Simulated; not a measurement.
ZnS under load (space group F-43m), PBE with spin-orbit coupling, rigid bands. Condition of this run: hydrostatic pressure of -1 GPa (compression positive) (the target of the relaxation). Band gap 2.15 eV, N_c = 1.99e18 cm⁻³ and N_v = 5.32e19 cm⁻³ at 300 K, conductivity masses of 0.186 mₑ (electrons) and 0.876 mₑ (holes). Take k_BT = 0.02585 eV.

### Question
Find the intrinsic carrier density and the intrinsic Fermi level.

### Answer
n_i = √(N_c N_v) exp(−E_g/2k_BT) = 1.03e19 × exp(−41.58) = 9.0e0 cm⁻³. The level lies (k_BT/2) ln(N_v/N_c) = 42 meV from mid-gap (positive towards the conduction band). Each 0.1 eV added to the gap lowers n_i by a factor of 6.9.

### Question
What thermal injection velocity √(2k_BT/πm) limits a ballistic channel?

### Answer
1.25e7 cm/s for electrons and 5.75e6 cm/s for holes, a ratio of √(m_h/m_e) = 2.17, for dilute carriers.

### Question
A film of it is 8 nm thick. Estimate the confinement energies in an infinite well.

### Answer
ħ²π²/(2m t²) = 0.376 eV·nm²/(m/mₑ × t²) gives 31.6 meV for electrons and 6.71 meV for holes, so the gap would widen to about 2.19 eV. Finite barriers and nonparabolic bands lower this, and with several valleys or bands the heaviest mass along the normal sets the lowest level, not this average.

Rigid bands with the computed gap; masses take one relaxation time for all states. Geometry: cell and atoms relaxed with PBEsol.
